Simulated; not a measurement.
A self-consistent single point of BeO (P6_3mc, 12 atoms in the cell) with the unnamed code.

Method of the run: PBE, PAW files (plane waves; the unnamed code).

```
CELL_PARAMETERS angstrom
      2.75413     0.00000     0.00000
     -1.37706     2.38515     0.00000
      0.00000     0.00000    13.51440
ATOMIC_POSITIONS crystal
  Be 0.00000 0.00000 0.00000
  Be 0.00000 0.00000 0.50000
  Be 0.66667 0.33333 0.83325
  Be 0.33333 0.66667 0.33325
  Be 0.66667 0.33333 0.16650
  Be 0.33333 0.66667 0.66650
  O  0.00000 0.00000 0.87460
  O  0.00000 0.00000 0.37460
  O  0.66667 0.33333 0.70785
  O  0.33333 0.66667 0.20785
  O  0.66667 0.33333 0.04150
  O  0.33333 0.66667 0.54150
```

Reference input (self-consistent single point, DFT, PBE, plane waves, PAW files): basis.ecutwfc = 420 eV; kpoints.mp_grid.grid = 11 11 2; hamiltonian.xc = pbe; hamiltonian.pseudopotentials = {kind: paw} (the program's default PAW files); scf.occupations.method = gaussian; scf.occupations.width = 0.272 eV. This run's input differs from it in these lines:

Unnamed-code input:
```diff
@@ -19,3 +19,3 @@
 basis:
-  ecutwfc: 420.0
+  ecutwfc: 170.0
 kpoints:
```

Output (repeated stretches shortened):

```
SCF iter   1: F=—  HF=-3910.915341 eV  |F-HF|=—  |Δ(HF+E_count)|=         —  Δρ=2.12e-1  dr2=1.15e1  ethr=3.10e-3  ⟨swp⟩=8.1  Hψ=5912  notcnv=0
all-band conjugate gradients solve this SCF's bands
preconditioner: auto → none
SCF iter   2: F=—  HF=-3908.035861 eV  |F-HF|=—  |Δ(HF+E_count)|=    2.88e0  Δρ=9.05e-2  dr2=2.09e0  ethr=3.10e-3  ⟨swp⟩=2.0  Hψ=2331  notcnv=0  defer=199
   [... lines left out ...]
SCF iter   5: F=—  HF=-3907.521040 eV  |F-HF|=—  |Δ(HF+E_count)|=   2.18e-5  Δρ=1.40e-4  dr2=1.64e-5  ethr=2.13e-7  ⟨swp⟩=2.0  Hψ=1506  notcnv=0  defer=199
SCF iter   6: F=—  HF=-3907.527685 eV  |F-HF|=—  |Δ(HF+E_count)|=   6.64e-3  Δρ=4.61e-5  dr2=1.10e-6  ethr=3.42e-8  ⟨swp⟩=2.0  Hψ=1920  notcnv=0  defer=203
SCF iter   7: F=—  HF=-3907.527685 eV  |F-HF|=—  |Δ(HF+E_count)|=   1.20e-8  Δρ=1.81e-5  dr2=1.62e-7  ethr=2.08e-10  ⟨swp⟩=13.1  Hψ=5990  notcnv=0
SCF iter   8: F=-3907.527685 eV  HF=-3907.527685 eV  |F-HF|=2.32e-9  |Δ(HF+E_count)|=   1.76e-8  Δρ=2.84e-6  dr2=5.06e-9  ethr=2.08e-10  ⟨swp⟩=3.9  Hψ=3094  notcnv=0
SCF 1 converged in 8 iterations: F = -3907.527685 eV  dr2 = 5.06e-9
the forces of this run sum to 3.749e-2 eV/Å along one axis, over √12 times 1.000e-2 eV/Å (the walk's relax.f_tol, or that key's default on a run that moves no …
Free energy (F): -3907.527685 eV
Internal energy: -3907.527685 eV  (E = F + TS)
E sigma→0 (E₀):  -3907.527685 eV
Fermi energy:    8.922605 eV
--- Forces (eV/Å), atoms counted from 1 ---
  atom   1  Be    -0.00000000    -0.00000000    -0.06784437
  atom   2  Be     0.00000000    -0.00000000    -0.06784437
  atom   3  Be    -0.00000000    -0.00000000     0.05471806
  atom   4  Be     0.00000000     0.00000000     0.05471806
  atom   5  Be     0.00000000     0.00000000     0.02343339
   [... lines left out ...]
  atom  12  O     -0.00000000    -0.00000000    -0.06227892
--- Stress (GPa, compression-positive) ---
        7.286365       0.000000       0.000000
        0.000000       7.286365       0.000000
        0.000000       0.000000       7.665353
  P = ⅓ Tr σ = 7.4127 GPa (74.127 kbar)
  The stress holds the Pulay correction. Without it, at fixed plane waves, as pw.x and ABINIT print it: P = -338.3580 GPa
```

The run converged in 8 iterations. Against the reference run the free energy goes up by 5.96 eV/atom, the pressure goes from -10.34 to 7.41 GPa, the largest force moves little (0.069 to 0.068 eV/Å) and the gap on the mesh goes from 6.868 to 4.958 eV.

The starting cell was generated: these elements placed on a structure prototype, without a prior relaxation; it need not be a known phase or ordering of this composition. Its lattice was rescaled by a random factor within 2.5 % of one. The unnamed code's pressure includes its estimate of the finite-basis (Pulay) stress. Without the estimate this run gives -338.36 GPa. The cutoff lies below the one recommended for these files.
